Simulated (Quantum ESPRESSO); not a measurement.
Output of a Quantum ESPRESSO run (abridged):

```
     Message from routine setup:
     using ibrav=0 with symmetry is DISCOURAGED, use correct ibrav instead
     G-vector sticks info
     --------------------
     sticks:   dense  smooth     PW     G-vecs:    dense   smooth      PW
     Sum        4063    2041    591               115773    40863    6459

     bravais-lattice index     =            0
     lattice parameter (alat)  =      13.0258  a.u.
     unit-cell volume          =    1197.5584 (a.u.)^3
     number of atoms/cell      =            8
     number of atomic types    =            3
     number of electrons       =        66.00
     number of Kohn-Sham states=           40
     kinetic-energy cutoff     =      40.0000  Ry
     charge density cutoff     =     320.0000  Ry
     scf convergence threshold =      1.0E-10
     mixing beta               =       0.7000
     number of iterations used =            8  plain     mixing
     Exchange-correlation=  SLA  PZ   NOGX NOGC
                           (   1   1   0   0   0   0   0)

     crystal axes: (cart. coord. in units of alat)
               a(1) = (  -0.407012   0.407012   0.817730 )
               a(2) = (   0.407012  -0.407012   0.817730 )
               a(3) = (   0.407012   0.407012  -0.817730 )

     reciprocal axes: (cart. coord. in units 2 pi/alat)
               b(1) = (  0.000000  1.228464  0.611449 )
               b(2) = (  1.228464  0.000000  0.611449 )
               b(3) = (  1.228464  1.228464  0.000000 )

     ./y_lda_v1.4.uspp.F.UPF
     Pseudo is Ultrasoft + core correction, Zval = 11.0
     Using radial grid of  885 points,  6 beta functions with:
     Q(r) pseudized with  8 coefficients,  rinner =    1.200   1.200   1.200
                                                       1.200   1.200

     ./si_lda_v1.uspp.F.UPF
     Pseudo is Ultrasoft + core correction, Zval =  4.0
     Using radial grid of  899 points,  6 beta functions with:
     Q(r) pseudized with  8 coefficients,  rinner =    0.900   0.900   0.900
                                                       0.900   0.900

     ./s_lda_v1.4.uspp.F.UPF
     Pseudo is Ultrasoft + core correction, Zval =  6.0
     Using radial grid of  907 points,  6 beta functions with:
     Q(r) pseudized with  8 coefficients,  rinner =    1.300   1.300   1.300
                                                       1.300   1.300

     atomic species   valence    mass     pseudopotential
     Y                11.00    88.90580     Y ( 1.00)
     Si                4.00    28.08500     Si( 1.00)
     S                 6.00    32.06000     S ( 1.00)

     16 Sym. Ops., with inversion, found

   Cartesian axes

     site n.     atom                  positions (alat units)
         1        Y      tau(   1) = (   0.0000000   0.0000000   1.2316646  )
         2        Y      tau(   2) = (   0.0000000   0.0000000   0.4037950  )
         3        Y      tau(   3) = (   0.4070123   0.0000000   0.0000000  )
         4        Y      tau(   4) = (   0.0000000   0.4070123   0.0000000  )
         5        Si     tau(   5) = (   0.0000000   0.0000000   0.0000000  )
         6        S      tau(   6) = (   0.0000000   0.0000000   0.8177298  )
         7        S      tau(   7) = (   0.4070123  -0.0000000   0.4088649  )
         8        S      tau(   8) = (  -0.0000000   0.4070123   0.4088649  )

     number of k points=    18  Fermi-Dirac smearing, width (Ry)=  0.0037
                       cart. coord. in units 2pi/alat
        k(    1) = (   0.0000000   0.0000000   0.0000000), wk =   0.0160000
        k(    2) = (   0.2456928   0.2456928   0.0000000), wk =   0.0640000
        k(    3) = (   0.4913857   0.4913857   0.0000000), wk =   0.0640000
   [... 15 lines left out ...]

     Dense  grid:   115773 G-vectors     FFT dimensions: (  75,  75,  75)

     Smooth grid:    40863 G-vectors     FFT dimensions: (  54,  54,  54)

     Initial potential from superposition of free atoms

     starting charge      65.9842, renormalised to      66.0000

     Self-consistent Calculation

     iteration #  1     ecut=    40.00 Ry     beta= 0.70
     Davidson diagonalization with overlap
     ethr =  1.00E-02,  avg # of iterations =  2.1

     Threshold (ethr) on eigenvalues was too large:
     Diagonalizing with lowered threshold

     Davidson diagonalization with overlap
     ethr =  6.91E-04,  avg # of iterations =  3.7

     total energy              =    -454.08251118 Ry
     estimated scf accuracy    <       0.46261245 Ry

     iteration #  2     ecut=    40.00 Ry     beta= 0.70
     Davidson diagonalization with overlap
     ethr =  7.01E-04,  avg # of iterations =  5.7

     total energy              =    -454.15643632 Ry
     estimated scf accuracy    <       0.57948596 Ry

     iteration #  3     ecut=    40.00 Ry     beta= 0.70
     Davidson diagonalization with overlap
     ethr =  7.01E-04,  avg # of iterations =  4.4

     total energy              =    -454.28279383 Ry
     estimated scf accuracy    <       0.02880925 Ry

   [... 8 blocks of this kind left out ...]

     iteration # 12     ecut=    40.00 Ry     beta= 0.70
     Davidson diagonalization with overlap
     ethr =  9.86E-13,  avg # of iterations =  4.4

     total energy              =    -454.29056236 Ry
     estimated scf accuracy    <          1.5E-10 Ry

     iteration # 13     ecut=    40.00 Ry     beta= 0.70
     Davidson diagonalization with overlap
     ethr =  2.23E-13,  avg # of iterations =  3.1

     End of self-consistent calculation

          k = 0.0000 0.0000 0.0000 (  5053 PWs)   bands (ev):

   -32.2647 -32.2498 -32.0443 -32.0314 -12.4468 -12.4468 -12.3949 -12.3314
   -12.3314 -12.3017 -12.2197 -12.2197 -12.2086 -12.1325 -12.0033 -12.0033
    -3.5161  -2.9868  -2.8871   3.2129   5.7457   5.9059   6.0495   6.0495
     6.5318   6.5318   6.9156   7.3945   7.3945   9.1124   9.9394  10.0161
    10.0161  11.0955  11.1287  11.1287  11.8761  11.8780  12.0533  12.0533

          k = 0.2457 0.2457 0.0000 (  5103 PWs)   bands (ev):

   -32.2620 -32.2522 -32.0422 -32.0337 -12.4934 -12.3969 -12.3943 -12.3695
   -12.3532 -12.3204 -12.2108 -12.1863 -12.1809 -12.1491 -12.0439 -11.9900
    -3.2982  -2.8554  -2.7849   3.4407   5.2649   5.3852   5.9536   6.0566
     6.0812   6.4541   6.5149   6.8705   6.8856   8.8556   9.3579   9.3856
    10.4409  11.4067  11.5027  11.9016  12.1890  12.2225  12.5553  12.5994

   [... 16 blocks of this kind left out ...]

     the Fermi energy is    10.8117 ev

!    total energy              =    -454.29056236 Ry
     estimated scf accuracy    <          1.0E-11 Ry
     smearing contrib. (-TS)   =      -0.00154816 Ry
     internal energy E=F+TS    =    -454.28901419 Ry

     The total energy is F=E-TS. E is the sum of the following terms:
     one-electron contribution =     -59.03797482 Ry
     hartree contribution      =      55.66990312 Ry
     xc contribution           =    -139.30089218 Ry
     ewald contribution        =    -311.62005032 Ry

     convergence has been achieved in  13 iterations

     Forces acting on atoms (cartesian axes, Ry/au):

     atom    1 type  1   force =     0.00000000    0.00000000   -0.00461625
     atom    2 type  1   force =     0.00000000    0.00000000    0.00461625
     atom    3 type  1   force =     0.00000000    0.00000000    0.00000000
     atom    4 type  1   force =     0.00000000    0.00000000    0.00000000
     atom    5 type  2   force =     0.00000000    0.00000000    0.00000000
     atom    6 type  3   force =     0.00000000    0.00000000    0.00000000
     atom    7 type  3   force =     0.00000000    0.00000000    0.00000000
     atom    8 type  3   force =     0.00000000    0.00000000    0.00000000

     Total force =     0.006528     Total SCF correction =     0.000003

          total   stress  (Ry/bohr**3)                   (kbar)     P=      -55.55
  -0.00037989  -0.00000000  -0.00000000          -55.88       -0.00       -0.00
  -0.00000000  -0.00037989  -0.00000000           -0.00      -55.88       -0.00
  -0.00000000  -0.00000000  -0.00037302           -0.00       -0.00      -54.87

   JOB DONE.
```

Problem. What input produced this log?

Solution. Other spellings and defaults could give the same log, and not every line can be read from it. The input that was run (DFT, LDA (PZ), plane waves, GBRV 1.5 ultrasoft (LDA) pseudopotentials):

```fortran
&CONTROL
   calculation = 'scf',
   prefix = 'y4sis3',
   outdir = './tmp',
   pseudo_dir = './',
   tprnfor = .true.,
   tstress = .true.,
/
&SYSTEM
   ibrav = 0,
   nat = 8,
   ntyp = 3,
   ecutwfc = 40,
   ecutrho = 320,
   occupations = 'smearing',
   smearing = 'fd',
   degauss = 0.0036749,
/
&ELECTRONS
   conv_thr = 1e-10,
/
ATOMIC_SPECIES
Y     88.9058  y_lda_v1.4.uspp.F.UPF
Si    28.0850  si_lda_v1.uspp.F.UPF
S     32.0600  s_lda_v1.4.uspp.F.UPF
ATOMIC_POSITIONS {crystal}
Y     0.753100000    0.753100000    0.000000000
Y     0.246900000    0.246900000    0.000000000
Y     0.000000000    0.500000000    0.500000000
Y     0.500000000    0.000000000    0.500000000
Si    0.000000000    0.000000000    0.000000000
S     0.500000000    0.500000000    0.000000000
S     0.250000000    0.750000000    0.500000000
S     0.750000000    0.250000000    0.500000000
K_POINTS {automatic}
5 5 5  0 0 0
CELL_PARAMETERS {bohr}
  -5.301654989     5.301654989    10.651573582
   5.301654989    -5.301654989    10.651573582
   5.301654989     5.301654989   -10.651573582
```

The starting cell comes from a database of computed structures (which also holds hypothetical and non-ambient phases and stackings), without a prior relaxation at this level. With a pressure of about -6 GPa the cell is away from its equilibrium volume at this level.
